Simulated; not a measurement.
# Computed paths: O vacancy in TiO2 (Pbcn), charge state +2

System: O vacancy in TiO2 (Pbcn) (charge state +2). Calculation: PBE, PAW (plane waves to 420 eV).

Settings: 96 host sites, the relaxed PBE lattice, the Γ point alone, smearing 0.01 eV, spin-restricted, no image-charge correction. No zero-point or tunnelling terms. The charge state is imposed; whether it is stable for some Fermi level was not computed. Forms of the defect that were not tried may lie lower.

Barriers: single points on a 2×2×2 k-point mesh shifted by half a step at the bands' geometries.

| Route | Start site over the lowest site run (eV) | Hop (Å) | Forward barrier (eV) | Backward barrier (eV) | Neighbours at the start | Neighbours at the saddle | Saddle order | Forward, on the band's own sampling (eV) |
|---|---|---|---|---|---|---|---|---|
| a nearby O atom hops onto the vacant site | 0.00 | 2.43 | 0.45 | 0.45 | Ti at 1.94, Ti at 1.97, Ti at 2.08 Å | 2 Ti at 1.81 Å | not checked, on a symmetry element | 0.47 |
| a nearby O atom hops onto the vacant site | 0.00 | 2.70 | 1.08 | 1.08 | Ti at 1.89, Ti at 1.94, Ti at 2.13 Å | Ti at 1.83, 2 Ti at 2.24 Å | not checked | 1.08 |
| a nearby O atom hops onto the vacant site | 0.00 | 2.66 | 1.20 | 1.20 | Ti at 1.89, Ti at 2.00, Ti at 2.05 Å | Ti at 1.80, Ti at 2.19 Å | not checked | 1.19 |
| a nearby O atom hops onto the vacant site | 0.00 | 2.33 | 1.32 | 1.32 | Ti at 1.91, Ti at 2.00, Ti at 2.03 Å | Ti at 1.81 Å | not checked | 1.33 |
| a nearby O atom hops onto the vacant site | 0.00 | 2.84 | 1.44 | 1.44 | Ti at 1.87, Ti at 1.94, Ti at 2.18 Å | Ti at 1.73 Å | not checked | 1.42 |

Paths come from climbing-image nudged elastic band runs. Of the routes that converged and passed our checks, the lowest saddle point lies 0.45 eV above the lowest of the sites run (a nearby O atom hops onto the vacant site); other sites, such as split forms, and other routes may lie lower. A band can be held on a symmetry element, so unchecked saddle points there may be too high.
